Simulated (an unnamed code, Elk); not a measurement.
An unnamed-code input for a self-consistent single point of Cu₃Sn (Fm-3m, 4 atoms in the cell) (DFT, LDA (PW92), plane waves, PAW files made with PBE):

Unnamed-code input:
```yaml
# Cu3Sn
crystal:
  lattice:
    - [0.000000, 3.100290, 3.100290]
    - [3.100290, 0.000000, 3.100290]
    - [3.100290, 3.100290, 0.000000]
  atoms:
    - { symbol: Cu, position: [0.500000, 0.500000, 0.500000] }
    - { symbol: Cu, position: [0.750000, 0.750000, 0.750000] }
    - { symbol: Cu, position: [0.250000, 0.250000, 0.250000] }
    - { symbol: Sn, position: [0.000000, 0.000000, 0.000000] }
kpoints:
  mp_grid: { grid: [9, 9, 9] }
hamiltonian:
  xc: lda
  pseudopotentials: { paw: { folder: ./paw }, kind: paw }
scf:
  occupations: { method: fermi_dirac, width: 0.0073 Ry }
output:
  forces: true
  eigenvalues: true
  stress: true
```

**Question.** Write the same calculation as an input for Elk.

**Answer.** This is the input that was run for the self-consistent energy; spellings and numerical settings could be chosen otherwise. It doesn't ask for the forces or the stress; the stress took a separate run with task 440.

```
tasks
  0

xctype
  3

rgkmax
  7.5

gmaxvr
  14.0

nxlo
  2

lorbcnd
  .true.

rmtscf
  0.95

lmaxi
  3

stype
  3

swidth
  0.00367493

scale
  1.889726125

avec
    0.0000000000    3.1002900000    3.1002900000
    3.1002900000    0.0000000000    3.1002900000
    3.1002900000    3.1002900000    0.0000000000

atoms
  2   : nspecies
  'Cu.in'   : spfname
  3   : natoms; atposl, bfcmt below
  0.5000000000  0.5000000000  0.5000000000    0.0 0.0 0.0
  0.7500000000  0.7500000000  0.7500000000    0.0 0.0 0.0
  0.2500000000  0.2500000000  0.2500000000    0.0 0.0 0.0
  'Sn.in'   : spfname
  1   : natoms; atposl, bfcmt below
  0.0000000000  0.0000000000  0.0000000000    0.0 0.0 0.0

ngridk
  9 9 9
```

Basis, cutoffs, solver keys and any potentials are the target program's own. This input uses DFT, LDA (PW92), all-electron FP-LAPW, Elk's shipped species files, APW+lo basis with extra local orbitals. LDA parametrisations can differ slightly between programs. The width in Ry is rounded to four decimals.

The starting cell comes from a database of computed structures (which also holds hypothetical and non-ambient phases and stackings), without a prior relaxation at this level. Its lattice was rescaled by a random factor within 2.5 % of one.
